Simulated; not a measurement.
The reference is GaAs (space group Pm-3n, No. 223; a = 7.087 Å; a hypothetical phase, not in the database extracts checked). Axes: x, y, z lie along the cube axes.

Structures relaxed with the program, PBE, PAW, cutoff 420 eV, spin-orbit coupling left out.

Base:

Simulated powder pattern, Mo Kα, λ = 0.71073 Å (kinematic, ideal powder, no thermal factors, no anomalous dispersion; the 8 strongest lines at most, above 2 %, up to 2θ = 40°):

```
2θ (°)  I/Imax (%)    hkl
------  ----------  -----
8.13           100  (110)
11.51           22  (200)
14.11           53  (211)
18.25           27  (310)
20.01           63  (222)
21.63           34  (321)
23.14           31  (400)
38.86           23  (622)
```

Modification: the symmetric strain tensor [-0.0159 -0.0063 -0.0006; -0.0063 0.0055 0.0132; -0.0006 0.0132 0.0031]; the atoms relax in the strained cell.

### Question
How do the reflections move or split?

### Answer

Simulated powder pattern, Mo Kα, λ = 0.71073 Å (kinematic, ideal powder, no thermal factors, no anomalous dispersion; the 8 strongest lines at most, above 2 %, up to 2θ = 40°):

```json
[
 {"2θ (°)": "7.99", "d (Å)": "5.098", "I/Imax (%)": "32", "hkl": "(011)"},
 {"2θ (°)": "8.13", "d (Å)": "5.015", "I/Imax (%)": "33", "hkl": "(1 -1 0)"},
 {"2θ (°)": "8.19", "d (Å)": "4.974", "I/Imax (%)": "100", "hkl": "(0 1 -1)"},
 {"2θ (°)": "8.23", "d (Å)": "4.952", "I/Imax (%)": "34", "hkl": "(110)"},
 {"2θ (°)": "14.26", "d (Å)": "2.863", "I/Imax (%)": "36", "hkl": "(211)"},
 {"2θ (°)": "19.79", "d (Å)": "2.068", "I/Imax (%)": "32", "hkl": "(-2 2 2)"},
 {"2θ (°)": "19.98", "d (Å)": "2.048", "I/Imax (%)": "31", "hkl": "(222)"},
 {"2θ (°)": "20.16", "d (Å)": "2.031", "I/Imax (%)": "31", "hkl": "(2 -2 2)"}
]
```

The indices refer to the base's conventional cell; one index is shown for lines that coincide. The space group is now P-1 (No. 2).

Stability against distortions was not tested. The final runs are not spin-polarised.
